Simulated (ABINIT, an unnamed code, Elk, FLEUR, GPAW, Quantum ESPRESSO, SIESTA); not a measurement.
# Ni (Fm-3m, 1 atom in the cell) computed with different codes at matched settings

Self-consistent single point.

```xyz
1
Lattice="0.0000 1.7371 1.7371 1.7371 0.0000 1.7371 1.7371 1.7371 0.0000" Properties=species:S:1:pos:R:3 pbc="T T T"
Ni     0.0000     0.0000     0.0000
```
Moments meant for the start (each program seeds them in its own way; μB, in the order of the atoms Ni): 1.0.

Shared settings, as the unnamed code writes them: kpoints.mp_grid.grid = 5 5 5; scf.occupations.method = fermi_dirac; scf.occupations.width = 0.1 eV. Potentials and cutoffs stand in the table.

```json
[
 {"code": "FLEUR", "model": "PBE, all-electron FLAPW (FLEUR), scalar-relativistic valence", "pressure (GPa)": "–", "size of the net moment (μB/atom)": "0.93", "cutoff": "Kmax 3.6 1/bohr"},
 {"code": "Quantum ESPRESSO", "model": "PBE, SSSP 1.1.2 precision (PBE) pseudopotentials", "pressure (GPa)": "12.75", "size of the net moment (μB/atom)": "0.96", "cutoff": "65 Ry"},
 {"code": "Elk", "model": "PBE, all-electron FP-LAPW, Elk's shipped species files, default APW+lo basis", "pressure (GPa)": "–", "size of the net moment (μB/atom)": "0.00", "cutoff": "default"},
 {"code": "GPAW", "model": "PBE, GPAW PAW datasets PBE (gpaw-data 1.0.1)", "pressure (GPa)": "15.10", "size of the net moment (μB/atom)": "0.96", "cutoff": "850 eV"},
 {"code": "unnamed code", "model": "PBE, default PAW files", "pressure (GPa)": "12.76", "size of the net moment (μB/atom)": "0.95", "cutoff": "420 eV"},
 {"code": "SIESTA", "model": "GGA PBE, numerical atomic orbitals TZP, PseudoDojo PBE standard norm-conserving potentials (rewritten from UPF to PSML)", "pressure (GPa)": "10.93", "size of the net moment (μB/atom)": "0.96", "cutoff": "grid 300 Ry"},
 {"code": "ABINIT", "model": "PBE, PAW (JTH v2.0 PBE PAW)", "pressure (GPa)": "-0.58", "size of the net moment (μB/atom)": "0.94", "cutoff": "816 eV"}
]
```

A dash marks a value that a program does not give, or that is left out as unsure.

Elk's run ended in a non-magnetic state, while all the others are ferromagnetic, so its zero moment is not a like-for-like result.

On the unnamed code's run: with one magnetic atom in the cell only a parallel order is possible.

The spread over the programs that give each value: pressure within 15.68 GPa; size of the net moment within 0.96 μB/atom.

SIESTA uses small atom-centred bases, whose incompleteness enters pressures, forces and empty levels differently from a plane-wave cutoff. FLEUR and Elk treat all electrons, but the usual bases taken here (sphere radii, linearisation, local orbitals, empty states) were not tested for convergence, so the values are no reference for the others. The unnamed code's pressure is given at a fixed set of plane waves, as the other plane-wave codes print theirs; with its correction for the finite basis it is 12.83 GPa. In the pressure, GPAW (by 2.34), SIESTA (by 1.82) and ABINIT (by 13.33) lie more than 1 GPa from the median of the plane-wave programs. The cell is smaller than nickel's equilibrium cell, so its pressure should be positive: ABINIT's negative value is an artefact of that run's setup, not a result of PBE, and it sets most of the spread.

On the base mesh (11 11 11) the same programs gave: the unnamed code pressure 8.31 GPa; Quantum ESPRESSO pressure 8.35 GPa; ABINIT pressure -5.05 GPa; GPAW pressure 10.91 GPa; SIESTA pressure 6.24 GPa.

The 5 5 5 mesh is too coarse for this metal: it raises the pressures by over 4 GPa, and the unnamed code's net moment is 0.95 μB on it but 0.58 μB on the base mesh. The table compares the programs at equal settings and does not give converged values for nickel.

The starting cell has typed, rounded lattice constants, without a prior relaxation at this level. Its lattice was rescaled by a random factor within 2.5 % of one.

Keys are those of the unnamed code.
